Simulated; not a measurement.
```
Ir
1.0
    0.00000     1.93579     1.90675
    1.93579     0.00000     1.90675
    1.93579     1.93579     0.00000
Ir
1
Direct
  0.00000   0.00000   0.00000
```

No spin polarisation.

Computed with PBE, scalar-relativistic without spin-orbit coupling. Γ-centred 29×29×29 mesh, Fermi–Dirac width 0.1 eV.

Problem. Predict the pressure (mean of the normal stresses, compression positive).

Solution. 5.5 GPa.

Problem. Estimate the band gap.

Solution. Zero.

The cells carry an imposed strain or load. Whether these cells are dynamically stable was not tested. The final runs are not spin-polarised. The cell was made from Ir in the fcc (Cu type) structure (space group Fm-3m, No. 225) by this change: uniaxial strain ε_zz = −1.50 %.
